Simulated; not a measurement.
Cell and atoms of amorphous Ge₁₂N₁₂Te₃₆:

```yaml
crystal:
  lattice:
    - [10.80926, 0.31779, -0.08870]
    - [0.31779, 12.16972, 0.24635]
    - [-0.08870, 0.24635, 11.94266]
  atoms:
    - { symbol: Ge, position: [0.03825, 0.16154, 0.06893] }
    - { symbol: Ge, position: [0.54578, 0.86401, 0.52082] }
    - { symbol: Ge, position: [0.35637, 0.78463, 0.39080] }
    - { symbol: Ge, position: [0.91785, 0.90739, 0.86570] }
    - { symbol: Ge, position: [0.12084, 0.07345, 0.29831] }
    - { symbol: Ge, position: [0.56735, 0.23201, 0.26039] }
    - { symbol: Ge, position: [0.61658, 0.15246, 0.52358] }
    - { symbol: Ge, position: [0.41019, 0.05045, 0.34781] }
    - { symbol: Ge, position: [0.46516, 0.60671, 0.60656] }
    - { symbol: Ge, position: [0.84981, 0.33416, 0.20806] }
    - { symbol: Ge, position: [0.77351, 0.14962, 0.08123] }
    - { symbol: Ge, position: [0.16048, 0.77381, 0.94917] }
    - { symbol: N, position: [0.73028, 0.21694, 0.21389] }
    - { symbol: N, position: [0.45699, 0.73720, 0.51655] }
    - { symbol: N, position: [0.09592, 0.20924, 0.20808] }
    - { symbol: N, position: [0.14483, 0.97587, 0.18641] }
    - { symbol: N, position: [0.98221, 0.07879, 0.38871] }
    - { symbol: N, position: [0.91665, 0.05926, 0.09963] }
    - { symbol: N, position: [0.53369, 0.14208, 0.38671] }
    - { symbol: N, position: [0.77946, 0.12252, 0.48190] }
    - { symbol: N, position: [0.25199, 0.08616, 0.40132] }
    - { symbol: N, position: [0.03788, 0.88596, 0.98261] }
    - { symbol: N, position: [0.88771, 0.26745, 0.04682] }
    - { symbol: N, position: [0.46291, 0.90662, 0.38218] }
    - { symbol: Te, position: [0.71662, 0.82056, 0.96911] }
    - { symbol: Te, position: [0.74875, 0.66429, 0.32137] }
    - { symbol: Te, position: [0.41670, 0.11734, 0.13626] }
    - { symbol: Te, position: [0.49344, 0.43740, 0.28667] }
    - { symbol: Te, position: [0.27278, 0.51046, 0.48276] }
    - { symbol: Te, position: [0.61124, 0.34444, 0.61202] }
    - { symbol: Te, position: [0.62166, 0.86114, 0.18871] }
    - { symbol: Te, position: [0.07717, 0.18573, 0.67304] }
    - { symbol: Te, position: [0.84484, 0.12562, 0.79377] }
    - { symbol: Te, position: [0.82121, 0.00171, 0.36244] }
    - { symbol: Te, position: [0.15369, 0.50167, 0.70040] }
    - { symbol: Te, position: [0.79118, 0.81861, 0.52076] }
    - { symbol: Te, position: [0.13760, 0.65127, 0.16467] }
    - { symbol: Te, position: [0.70819, 0.60291, 0.68696] }
    - { symbol: Te, position: [0.92894, 0.22211, 0.46873] }
    - { symbol: Te, position: [0.20349, 0.14573, 0.90436] }
    - { symbol: Te, position: [0.11763, 0.80523, 0.43120] }
    - { symbol: Te, position: [0.47044, 0.69194, 0.82263] }
    - { symbol: Te, position: [0.23250, 0.32014, 0.21281] }
    - { symbol: Te, position: [0.03316, 0.72636, 0.74787] }
    - { symbol: Te, position: [0.50573, 0.35101, 0.94122] }
    - { symbol: Te, position: [0.38895, 0.70818, 0.19234] }
    - { symbol: Te, position: [0.18240, 0.88162, 0.64276] }
    - { symbol: Te, position: [0.49661, 0.02170, 0.66277] }
    - { symbol: Te, position: [0.85091, 0.36193, 0.89727] }
    - { symbol: Te, position: [0.32586, 0.92194, 0.88160] }
    - { symbol: Te, position: [0.99084, 0.90700, 0.14575] }
    - { symbol: Te, position: [0.83834, 0.49606, 0.50542] }
    - { symbol: Te, position: [0.06256, 0.48757, 0.32886] }
    - { symbol: Te, position: [0.68077, 0.51917, 0.13719] }
    - { symbol: Te, position: [0.62056, 0.09889, 0.92670] }
    - { symbol: Te, position: [0.24305, 0.24435, 0.46928] }
    - { symbol: Te, position: [0.09583, 0.43929, 0.93592] }
    - { symbol: Te, position: [0.34900, 0.54293, 0.96923] }
    - { symbol: Te, position: [0.40217, 0.28058, 0.74029] }
    - { symbol: Te, position: [0.88044, 0.61712, 0.97798] }
```

The numbers are results of PBE-D3(BJ), scalar-relativistic without spin-orbit coupling, PAW (unnamed code default set, large-core Te) (plane waves to 420 eV), not measurements. Neutral PBE cell, which sets geometry, pressure and energy: sampling: a 2×2×2 Γ-centred mesh; Fermi-Dirac width 0.05 eV; no spin polarisation. The level spacing at the Fermi energy may part defect states and needn't be the band gap.

It comes from a melt-quench run on a machine-learned potential (CHGNet), relaxed afterwards by DFT. N atoms were pushed apart under 1.9 Å during the dynamics, to hinder bonds among them. The hot cell started wider than the set density and was brought back towards it in steps. It is the lowest in DFT energy of 3 quenches. It is a model cell: composition and starting density were chosen by hand, and all elements were melted together. The geometry includes D3(BJ) dispersion. Its density started from a set value of 5.63 and ended at 5.96 g/cm³. The simulated quench (nominally 150 K/ps over its main leg) is rapid and tends to freeze in more defects than a deposited or slowly cooled glass has. One small periodic cell is one sample of the glass; other quenches scatter about these values. Volume and shape were free in the relaxation.

### Question
Give the pressure and the spacing of the highest filled and lowest empty levels.

### Answer

```yaml
Pressure on a 2×2×2 Γ-centred mesh: 0.13 GPa
Largest force and stress component on that mesh (the relaxation ran on one k-point at (1/4, 1/4, 1/4)): 0.24 eV/Å and 0.2 GPa
Level spacing at the Fermi energy on a 2×2×2 Γ-centred mesh (PBE): within the smearing (under twice its width)
```

### Question
At PBE and the zone centre, how localised are the states just below and above the Fermi level (participation number: the atoms over which a state spreads)?

### Answer
The highest filled state is spread over 27.0 atoms' worth, largest on Te34, with weights by element (charge in smoothed Voronoi cells) Te 0.76, N 0.14, Ge 0.10. The lowest empty state is spread over 17.9 atoms' worth, largest on Te49, with weights by element (charge in smoothed Voronoi cells) Te 0.87, Ge 0.08, N 0.05.

On the 2×2×2 mesh the bands overlap slightly, so the levels at the Fermi energy are partly filled.

A PBE run started with 1 μB on atoms that lack a bond or may hold spare charge lost its moments; other starts weren't tried.
